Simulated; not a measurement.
## Element substitutions in LaTiO3

Start from LaTiO$_{3}$ in the cubic perovskite structure (space group Pm-3m, No. 221; a = 3.906 Å).

Each row replaces one element on all its sites; cell and atoms are relaxed.

All numbers come from plane-wave PAW DFT at the PBEsol level (unnamed code 420 eV), spin-orbit coupling left out.

```tsv
variant	shortest interatomic distance	density
base	1.953 Å	6.54 g/cm³
La → Cs	(withheld)	(withheld)
O → F	2.103 Å	5.44 g/cm³
O → C	2.030 Å	5.53 g/cm³
```

Task: What belongs in the blanks?

Result: 
- La → Cs, shortest interatomic distance: 2.019 Å
- La → Cs, density: 5.77 g/cm³

The magnetic state is the one reached from the starting moments; the real material's order can differ, and small cells can't hold many antiferromagnetic ones. No phonon test of stability was made. CsTiO3, LaTiF3 and LaTiC3 are hypothetical cubic cells made by substitution. No Hubbard U is applied, and correlation can decide whether such a compound is a metal. Spin-polarised in the final run: CsTiO3 and LaTiF3; the other runs are not. An odd electron count without spin: LaTiO3 and LaTiC3. Real LaTiO3 is orthorhombic at room temperature, with tilted octahedra; all cells here were held cubic, and tilts and polar distortions were not tested. LaTiC3 has a high density of states at the Fermi level and may be magnetic at this level.
